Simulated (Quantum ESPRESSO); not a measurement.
A self-consistent single point of CuSn3 (P6_3/mmc, 8 atoms in the cell) with Quantum ESPRESSO.

Level of theory: PBEsol, PseudoDojo standard norm-conserving (PBESOL) pseudopotentials (plane waves; Quantum ESPRESSO).

The change in words: lattice scaled by 0.98. Reference geometry:
```xyz
8
Lattice="6.6229 0.0000 0.0000 -3.3114 5.7356 0.0000 0.0000 0.0000 5.0048" Properties=species:S:1:pos:R:3 pbc="T T T"
Cu     3.3114     1.9119     1.2512
Cu     0.0000     3.8237     3.7536
Sn     1.7121     0.9885     3.7536
Sn     1.5993     4.7471     1.2512
Sn     0.0000     1.9770     1.2512
Sn     3.3114     3.7586     3.7536
Sn     4.9107     0.9885     3.7536
Sn    -1.5993     4.7471     1.2512
```

Reference input (self-consistent single point, DFT, PBEsol, plane waves, PseudoDojo standard norm-conserving (PBESOL) pseudopotentials): ecutwfc = 95 Ry; occupations = smearing; smearing = gauss; degauss = 0.0073499 Ry; potentials = {Cu: Cu.upf, Sn: Sn.upf}; K_POINTS = automatic 3 3 4 0 0 0; conv_thr = 1e-10 Ry. This run's input differs from it in these lines:

```diff
@@ -9,4 +9,4 @@
  ibrav = 4
- celldm(1) = 12.5154290003
- celldm(3) = 0.755684859506
+ celldm(1) = 12.2651196496
+ celldm(3) = 0.755684937807
  nat = 8
@@ -25,10 +25,10 @@
 ATOMIC_POSITIONS angstrom
-Cu    3.3114399058    1.9118607210    1.2512025000
-Cu    0.0000000000    3.8237214421    3.7536075000
-Sn    1.7121303317    0.9884989079    3.7536075000
-Sn    1.5993095741    4.7470832552    1.2512025000
-Sn    0.0000000000    1.9769978158    1.2512025000
-Sn    3.3114399058    3.7585843473    3.7536075000
-Sn    4.9107494799    0.9884989079    3.7536075000
-Sn   -1.5993095741    4.7470832552    1.2512025000
+Cu    3.2452109038    1.8736233889    1.2261785000
+Cu    0.0000000000    3.7472467778    3.6785355000
+Sn    1.6778876196    0.9687288689    3.6785355000
+Sn    1.5673232841    4.6521412978    1.2261785000
+Sn    0.0000000000    1.9374577377    1.2261785000
+Sn    3.2452109038    3.6834124289    3.6785355000
+Sn    4.8125341879    0.9687288689    3.6785355000
+Sn   -1.5673232841    4.6521412978    1.2261785000
 K_POINTS automatic
```

The program printed (abridged):

```
     Self-consistent Calculation

     iteration #  1     ecut=    95.00 Ry     beta= 0.70

     total energy              =   -1700.44551961 Ry
     estimated scf accuracy    <       1.50863961 Ry

     iteration #  2     ecut=    95.00 Ry     beta= 0.70

     total energy              =   -1701.09027526 Ry
     estimated scf accuracy    <       5.76821214 Ry

     iteration #  3     ecut=    95.00 Ry     beta= 0.70

     total energy              =   -1701.57952418 Ry
     estimated scf accuracy    <       0.49037697 Ry

   [... 8 blocks of this kind left out ...]

     iteration # 12     ecut=    95.00 Ry     beta= 0.70

     total energy              =   -1701.59515573 Ry
     estimated scf accuracy    <          2.7E-10 Ry

     iteration # 13     ecut=    95.00 Ry     beta= 0.70
     End of self-consistent calculation

   [... 7 lines left out ...]

   [... 7 lines left out ...]

     the Fermi energy is    12.7049 ev

!    total energy              =   -1701.59515573 Ry
     estimated scf accuracy    <          9.2E-12 Ry
     smearing contrib. (-TS)   =      -0.00143334 Ry
     internal energy E=F+TS    =   -1701.59372239 Ry

     convergence has been achieved in  13 iterations

     Forces acting on atoms (cartesian axes, Ry/au):

     atom    1 type  1   force =    -0.00000000    0.00000000    0.00000000
     atom    2 type  1   force =     0.00000000   -0.00000000    0.00000000
     atom    3 type  2   force =     0.00886950    0.00512081    0.00000000
     atom    4 type  2   force =    -0.00886950   -0.00512081    0.00000000
     atom    5 type  2   force =     0.00000000    0.01024161   -0.00000000
   [... lines left out ...]

     Total force =     0.025087     Total SCF correction =     0.000027

          total   stress  (Ry/bohr**3)                   (kbar)     P=       14.98
  -0.00009229   0.00000000   0.00000000          -13.58        0.00        0.00
   0.00000000  -0.00009229   0.00000000            0.00      -13.58        0.00
   0.00000000   0.00000000   0.00049016            0.00        0.00       72.10

   JOB DONE.
```

The run converged in 13 iterations. Against the reference run the free energy goes down by 4.1 meV/atom, the pressure goes from -2.24 to 1.50 GPa and the largest force goes from 0.272 to 0.263 eV/Å. Both runs use the same 3 × 3 × 4 k-mesh, which is coarse for a metal and was not tested for convergence: the small energy change, the pressures and the forces may shift on a denser mesh.

The starting cell comes from a database of computed structures (which also holds hypothetical and non-ambient phases and stackings), without a prior relaxation at this level. For this run, on top of that: lattice scaled by 0.98. Spin polarisation is off.

Cost on one core of a shared machine: roughly 6 min.
